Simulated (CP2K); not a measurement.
Band structure of Cs₂O (R-3m, 3 atoms in the cell).

```
CELL_PARAMETERS angstrom
      7.12302     0.00000     0.00000
      5.88600     4.01153     0.00000
      5.88600     1.81504     3.57743
ATOMIC_POSITIONS crystal
  Cs 0.25788 0.25788 0.25788
  Cs 0.74212 0.74212 0.74212
  O  0.00000 0.00000 0.00000
```

Level of theory: PBEsol, GPW, DZVP-MOLOPT-SR-GTH basis, GTH-PBE potentials (GTH_POTENTIALS) (CP2K).

Settings: CUTOFF = 500 Ry; REL_CUTOFF = 40 Ry; KPOINTS/SCHEME = MACDONALD 8 8 8 0.0625 0.0625 0.0625; XC_FUNCTIONAL = PBE:PBESOL; Cs/BASIS_SET = DZVP-MOLOPT-SR-GTH; Cs/POTENTIAL = GTH-PBE-q9; O/BASIS_SET = DZVP-MOLOPT-SR-GTH; O/POTENTIAL = GTH-PBE-q6; METHOD = GPW; EPS_DEFAULT = 1e-10; EXTRAPOLATION = USE_GUESS; NGRIDS = 5; SCF_GUESS = ATOMIC; EPS_SCF = 1e-07.

The starting cell comes from a database of computed structures (which also holds hypothetical and non-ambient phases and stackings), without a prior relaxation at this level. Values carry the incompleteness of an atom-centred basis. The potentials were made for another functional than the one used.

**Question.** Predict the gap along the standard path and the places of the band edges.

**Answer.** The gap along the path is 0.79 eV, from L to Γ; the smallest direct gap on it is 1.34 eV.

Levels in eV from the top of the valence band on the SCF mesh, bands 9 to 13:
```json
[
 {"point": "Γ", "9": "-7.76", "10": "-0.93", "11": "-0.54", "12": "-0.54", "13": "0.79"},
 {"point": "L", "9": "-7.99", "10": "-0.48", "11": "-0.24", "12": "0.00", "13": "2.84"},
 {"point": "Z", "9": "-7.82", "10": "-0.98", "11": "-0.52", "12": "-0.52", "13": "2.21"},
 {"point": "F", "9": "-7.86", "10": "-0.65", "11": "-0.30", "12": "-0.09", "13": "2.69"},
 {"point": "P1", "9": "-7.89", "10": "-0.59", "11": "-0.29", "12": "-0.08", "13": "2.59"},
 {"point": "P", "9": "-7.89", "10": "-0.59", "11": "-0.29", "12": "-0.08", "13": "2.59"}
]
```

Higher empty bands are left out: an atom-centred basis made for the valence describes them poorly.
